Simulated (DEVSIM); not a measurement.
System: TaN/Ta2O5/n-InP capacitor, at 300 K.

| layer (left to right) | material | thickness (nm) | Nd (cm⁻³) |
|---|---|---|---|
| 1 | Ta2O5 | 20.0 | - |
| 2 | InP | 16000 | 1.5e15 |

Metal gate on the left, work function 4.4 eV. Fixed charge at the semiconductor interface 0 cm⁻² (in units of +e); no interface traps.

This is a model device: material constants are rounded textbook-type values typed into the input, and sizes, dopings and lifetimes were drawn at random. Values at 300 K; Nc and Nv go as T^1.5, mobilities as T to minus their exponent, the gap by Varshni's rule with the affinity fixed.

```tsv
parameter	Ta2O5	InP
gap (eV)	4.4	1.344
affinity (eV)	3.3	4.38
permittivity	24	12.5
Nc (cm⁻³)	-	5.7e17
Nv (cm⁻³)	-	1.1e19
Varshni α (eV/K)	-	0.000363
Varshni β (K)	-	162
```

Model (solved in DEVSIM): 1D Poisson equation in equilibrium, Boltzmann statistics, complete ionisation; no quantum confinement or tunnelling. Metal contacts follow the ideal Schottky-Mott rule: no Fermi-level pinning, no interface dipoles.

The temperature was swept, all else fixed.

| temperature (K) | threshold voltage (band bending 2φF) (V) | flat-band voltage (V) | minimum of the low-frequency capacitance (μF/cm²) |
|---|---|---|---|
| 250 | -1.18 | -0.10 | 0.0120 |
| 300 | -1.11 | -0.13 | 0.0127 |
| 350 | -1.05 | -0.17 | 0.0138 |
| 400 | -0.99 | -0.20 | 0.0152 |
| 450 | -0.92 | -0.23 | 0.0165 |
| 500 | -0.86 | -0.27 | 0.0190 |

From the first row to the last the threshold voltage (band bending 2φF) goes from -1.18 to -0.86. From the first row to the last the flat-band voltage goes from -0.10 to -0.27.
